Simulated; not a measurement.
YNi2 (Fd-3m), PBEsol, DFPT electron-phonon coupling, linearised Boltzmann equation: phonon-limited resistivity 22.6 μΩ·cm at 300 K, 30.8 μΩ·cm at 400 K.

What is the classical skin depth at 100 GHz (nonmagnetic, μ₀ = 1.257×10⁻⁶ H/m)?

δ = √(ρ/(π f μ₀)) = 757 nm.

What temperature coefficient of resistance follows, and how does it compare with 1/T?

(ρ₄₀₀ − ρ₃₀₀)/(100 K × ρ₃₀₀) = 3.63×10⁻³ K⁻¹, against 1/T = 3.33×10⁻³ K⁻¹ for a resistivity proportional to T. It lies higher because phonons are still being populated at 300 K; impurities would add a constant and lower it.

Estimate the electronic thermal conductivity at 300 K by the Wiedemann-Franz law (L₀ = 2.44×10⁻⁸ W·Ω/K²).

L₀T/ρ = 2.44×10⁻⁸ × 300/(22.6×10⁻⁸) = 32.4 W/(m·K). Inelastic scattering puts the true Lorenz number somewhat under L₀ near and below the Debye temperature.

A metal at this level (no band gap). Only scattering by harmonic phonons is included (no impurities, grain boundaries, electron-electron scattering or thermal expansion). Spin-orbit coupling is left out. The run warned that the eigensolver left some states short of its tolerance. Halving the electron mesh (20x20x20) moves the resistivity by up to 1 % at 300 K. Smearing 0.20 eV; phonons on a 4x4x4 q mesh, which this run doesn't test.

Formula and space group known from diffraction (Crystallography Open Database), not checked to be the room-temperature form: YNi2 (Fd-3m). Treated as nonmagnetic (a ferromagnetic start lost its moment, other orders weren't tried): YNi2 (Fd-3m).
